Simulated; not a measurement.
BAs in the zinc blende structure (space group F-43m, No. 216)

BAs has the cubic space group F-43m (No. 216), the zinc blende structure, Pearson symbol cF8. Lattice parameters: a = 4.8094 Å, b = 4.8094 Å, c = 4.8094 Å, α = 90.00°, β = 90.00°, γ = 90.00°. As on 4c sees 4 B at 2.083 Å (tetrahedral). B on 4a is coordinated by 4 As at 2.083 Å (tetrahedral). (Neighbours: up to the widest gap in distance over summed covalent radii, below 1.35, at either atom.)
(The calculation used a cell of 2 atoms; values per cell refer to that cell.)

Computed with an electronic-structure code, PBE, PAW, cutoff 420 eV, scalar-relativistic without spin-orbit coupling, earlier PAW set. k-mesh 12×12×12 (Γ-centred); smearing 0.05 eV (Fermi–Dirac).

* **Volume per atom**: 13.91 Å³
* **Density**: 5.12 g/cm³
* **Band gap**: 1.21 eV, indirect, Γ → Γ–X (82 % along)
* **Electron mass (principal values)**: 0.22, 0.22, 1.1 mₑ
* **Hole mass (degenerate bands, along [100])**: 0.21, 0.24, 0.24 mₑ
* **Lowest conduction-band minima above the VBM**: a point along ⟨100⟩, about 1.1 Å⁻¹ from Γ 1.21 eV; L along ⟨111⟩ 2.57 eV
* **Total energy**: -2506.056 eV/atom (σ→0; compares only within this code and set-up)

Effective masses come from finite differences of ±0.01 Å⁻¹. No phonon test of stability was made.
